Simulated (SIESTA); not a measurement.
A self-consistent single point of CaZn2P2 (P-3m1, 5 atoms in the cell) with SIESTA

Level of theory: LDA PW92, numerical atomic orbitals DZP, PseudoDojo LDA standard norm-conserving potentials (rewritten from UPF to PSML) in SIESTA 5.4.2.

Input:

```
# files in the folder: Ca.psml Zn.psml P.psml (PseudoDojo LDA standard)
SystemName  Ca(ZnP)2
SystemLabel Ca(ZnP)2

NumberOfAtoms                5
NumberOfSpecies              3
%block ChemicalSpeciesLabel
  1 20 Ca
  2 30 Zn
  3 15 P
%endblock ChemicalSpeciesLabel
LatticeConstant              4.015430 Ang
%block LatticeVectors
     1.000000000    0.000000000    0.000000000
    -0.500000000    0.866025307    0.000000000
     0.000000000    0.000000000    1.696675076
%endblock LatticeVectors
AtomicCoordinatesFormat      ScaledCartesian
%block AtomicCoordinatesAndAtomicSpecies
     0.000000000    0.000000000    0.000000000  1
    -0.000000500    0.577350494    1.074470392  2
     0.500000500    0.288674814    0.622204684  2
     0.500000500    0.288674814    1.249177025  3
    -0.000000500    0.577350494    0.447498051  3
%endblock AtomicCoordinatesAndAtomicSpecies

XC.functional                LDA
XC.authors                   PW92
PAO.BasisSize                DZP
PAO.EnergyShift              0.01 Ry
MeshCutoff                   350 Ry
%block kgrid.MonkhorstPack
    8   0   0  0.0
    0   8   0  0.0
    0   0   4  0.0
%endblock kgrid.MonkhorstPack
OccupationFunction           FD
ElectronicTemperature        0.05 eV

MaxSCFIterations             150
SCF.Mixer.Method             Pulay
SCF.Mixer.Weight             0.25
SCF.Mixer.History            8
SCF.DM.Tolerance             1.0E-05
Diag.ParallelOverK           true
WriteForces                  true
Charge.Mulliken              end
```

Log, with long lists cut:

```
reinit: Reading from file input.fdf

reinit: System Name: Ca(ZnP)2
reinit: System Label: Ca(ZnP)2

coor:   Atomic-coordinates input format  =     Cartesian coordinates
coor:                                          (in units of alat)

siesta: Atomic coordinates (Bohr) and species
siesta:      0.00000   0.00000   0.00000  1        1
siesta:     -0.00000   4.38097   8.15315  2        2
siesta:      3.79404   2.19048   4.72133  2        3
siesta:      3.79404   2.19048   9.47883  3        4
siesta:     -0.00000   4.38097   3.39564  3        5

siesta: System type = bulk

initatomlists: Number of atoms, orbitals, and projectors:      5    73    90

siesta: ******************** Simulation parameters ****************************
redata: Spin configuration                          = none
redata: Time-Reversal Symmetry                      = T
redata: Number of Atomic Species                    =        3
redata: Mesh Cutoff                                 =   350.0000 Ry
redata: Net charge of the system                    =     0.0000 |e|
redata: Min. number of SCF Iter                     =        0
redata: Max. number of SCF Iter                     =      150
redata: SCF convergence failure will abort job
redata: SCF mix quantity                            = Hamiltonian
redata: Mix DM or H after convergence               =   F
redata: Recompute H after scf cycle                 =   F
redata: Mix DM in first SCF step                    =   T
redata: No kicks to SCF
redata: DM Mixing Weight for Kicks                  =     0.5000
redata: Require Harris convergence for SCF          =   F
redata: Harris energy tolerance for SCF             =     0.000100 eV
redata: Require DM convergence for SCF              =   T
redata: DM tolerance for SCF                        =     0.000010
redata: Require EDM convergence for SCF             =   F
redata: EDM tolerance for SCF                       =     0.001000 eV
   [... lines left out ...]
diag: Parallel distribution                         =     1 x     1
diag: Used triangular part                          = Lower
diag: Absolute tolerance                            =  0.100E-15
diag: Orthogonalization factor                      =  0.100E-05
diag: Memory factor                                 =  1.0000

superc: Internal auxiliary supercell:     7 x     7 x     3  =     147
superc: Number of atoms, orbitals, and projectors:    735  10731  13230

                        Single-point calculation

superc: Internal auxiliary supercell:     7 x     7 x     3  =     147
superc: Number of atoms, orbitals, and projectors:    735  10731  13230

outcell: Unit cell vectors (Ang):
        4.015430    0.000000    0.000000
       -2.007715    3.477464    0.000000
        0.000000    0.000000    6.812880

outcell: Cell vector modules (Ang)   :    4.015430    4.015430    6.812880
outcell: Cell angles (23,13,12) (deg):     90.0000     90.0000    120.0000
outcell: Cell volume (Ang**3)        :     95.1317
new_DM -- step:     1
Initializing Density Matrix...

Attempting to read DM from file... Failed...
DM filled with atomic data:

InitMesh: MESH = 40 x 40 x 80 = 128000
InitMesh: Mesh cutoff (required, used) =   350.000   365.676 Ry

stepf: Fermi-Dirac step function
        iscf     Eharris(eV)        E_KS(eV)     FreeEng(eV)     dDmax    Ef(eV) dHmax(eV)
   scf:    1   -12516.899759   -12706.632379   -12706.639047  1.282365 -0.561728 52.468283
   scf:    2   -12801.611694   -12794.108859   -12794.108859  1.282516 -2.705487  6.968711
   scf:    3   -12798.644322   -12797.229127   -12797.229127  0.152111 -2.525196  2.207862
   scf:    4   -12797.352245   -12797.324283   -12797.324284  0.032251 -2.495788  0.759413
   scf:    5   -12797.342022   -12797.335794   -12797.335795  0.026740 -2.522096  0.164994
   scf:    6   -12797.337069   -12797.336698   -12797.336698  0.006432 -2.544224  0.043611
   scf:    7   -12797.336741   -12797.336751   -12797.336751  0.002147 -2.550286  0.023192
   scf:    8   -12797.336780   -12797.336772   -12797.336772  0.000775 -2.551368  0.006025
   scf:    9   -12797.336773   -12797.336773   -12797.336773  0.000316 -2.551034  0.003196
   scf:   10   -12797.336773   -12797.336773   -12797.336773  0.000096 -2.551071  0.000648
   scf:   11   -12797.336773   -12797.336773   -12797.336773  0.000024 -2.551080  0.000043
   scf:   12   -12797.336773   -12797.336773   -12797.336773  0.000002 -2.551090  0.000009
SCF Convergence by DM+H criterion
max |DM_out - DM_in|         :     0.0000023726
max |H_out - H_in|      (eV) :     0.0000094831
SCF cycle converged after 12 iterations

Using DM_out to compute the final energy and forces

siesta: E_KS(eV) =           -12797.3368

siesta: E_KS - E_eggbox =    -12797.3368

siesta: Atomic forces (eV/Ang):
     1    0.000000    0.000000    0.000000
     2    0.000016   -0.000009   -0.481904
     3   -0.000017    0.000010    0.481904
     4   -0.000025    0.000015   -0.464029
     5    0.000025   -0.000015    0.464029
   Tot   -0.000000    0.000001   -0.000000
   Max    0.481904
   Res    0.244282    sqrt( Sum f_i^2 / 3N )
   Max    0.481904    constrained

Stress tensor Voigt[x,y,z,yz,xz,xy] (kbar):       30.11       30.10       20.56       -0.00        0.00       -0.00
(Free)E + p*V (eV/cell)   -12798.9354
Target enthalpy (eV/cell)   -12797.3368

siesta: Program's energy decomposition (eV):
siesta: Ebs     =     -2109.433750
siesta: Eions   =     15417.796291
siesta: Ena     =      1001.261998
siesta: Ekin    =      5518.850643
siesta: Enl     =     -2471.643169
siesta: Eso     =         0.000000
siesta: Edftu   =         0.000000
siesta: DEna    =        79.852976
siesta: DUscf   =         8.031677
siesta: DUext   =         0.000000
siesta: Ex      =     -1391.320037
siesta: Ec      =      -124.574571
siesta: Exc     =     -1515.894608
siesta: Eharris =    -12797.336773
siesta: Etot    =    -12797.336773
siesta: FreeEng =    -12797.336773

siesta: Atomic forces (eV/Ang):
siesta:      1    0.000000    0.000000    0.000000
siesta:      2    0.000016   -0.000009   -0.481904
siesta:      3   -0.000017    0.000010    0.481904
siesta:      4   -0.000025    0.000015   -0.464029
siesta:      5    0.000025   -0.000015    0.464029
siesta: ----------------------------------------
siesta:    Tot   -0.000000    0.000001   -0.000000

siesta: Stress tensor (static) (eV/Ang**3):
siesta:     0.018790   -0.000000    0.000000
siesta:    -0.000000    0.018790   -0.000000
siesta:     0.000000   -0.000000    0.012834

siesta: Cell volume =         95.131740 Ang**3

siesta: Pressure (static):
   [... lines left out ...]
siesta:         -26.92399391        -13.62459257  kBar
   [... lines left out ...]
               4px
   1  9.365   1.974   0.594  -0.033   2.000   1.986   2.000   0.287   0.268
              0.287

Species: Zn
Atom  Qatom  Qorb
               3s      4s      4s      3py     3pz     3px     4py     4pz
               4px     3dxy    3dyz    3dz2    3dxz    3dx2-y2 3dxy    3dyz
               3dz2    3dxz    3dx2-y2
   2 19.459   2.000   0.989  -0.290   2.006   2.005   2.006   0.305   0.295
              0.305   1.911   1.926   1.906   1.926   1.911   0.055   0.046

              0.059   0.046   0.055
   3 19.459   2.000   0.989  -0.290   2.006   2.005   2.006   0.305   0.295
              0.305   1.911   1.926   1.906   1.926   1.911   0.055   0.046

              0.059   0.046   0.055

Species: P
Atom  Qatom  Qorb
               3s      3s      3py     3pz     3px     3py     3pz     3px
               3Pdxy   3Pdyz   3Pdz2   3Pdxz   3Pdx2-y2
   4  5.858   1.415   0.121   1.567   1.628   1.567  -0.210  -0.213  -0.210
              0.044   0.034   0.038   0.034   0.044
   5  5.858   1.415   0.121   1.567   1.628   1.567  -0.210  -0.213  -0.210
              0.044   0.034   0.038   0.034   0.044

mulliken: Qtot =       60.000

Mulliken Atomic Populations:
Atom #   charge [q] valence [e]  Species
     1     0.635438    9.364562  Ca
     2     0.540526   19.459474  Zn
     3     0.540526   19.459474  Zn
     4    -0.858245    5.858245  P
     5    -0.858245    5.858245  P
 Total     0.000000
```

The run converged in 12 iterations.

The starting cell comes from a database of computed structures (which also holds hypothetical and non-ambient phases and stackings), without a prior relaxation at this level. Values carry the incompleteness of an atom-centred basis.
